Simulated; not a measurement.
The complex Al vacancy + Ir on the Al site in fcc Al (the Al site; Al 2.86 Å away) and its isolated parts, neutral cells.

Computed with PBE, PAW (plane waves to 420 eV). Set-up: 108-site cell; 4×4×4 shifted k-points; no spin–orbit coupling; finite-size errors of tenths of an eV; the relaxation kept the symmetry of the starting site.

```tsv
defect	charge	E_f, elements as references (eV)
Al vacancy	0	0.58
Ir on the Al site	0	-1.97
```

Task: Is the complex bound, and by how much?

Result: The complex has E_f = -1.48 eV: 0.58 + -1.97 − (-1.48) = 0.09 eV, within the error of this cell, so no clear binding.
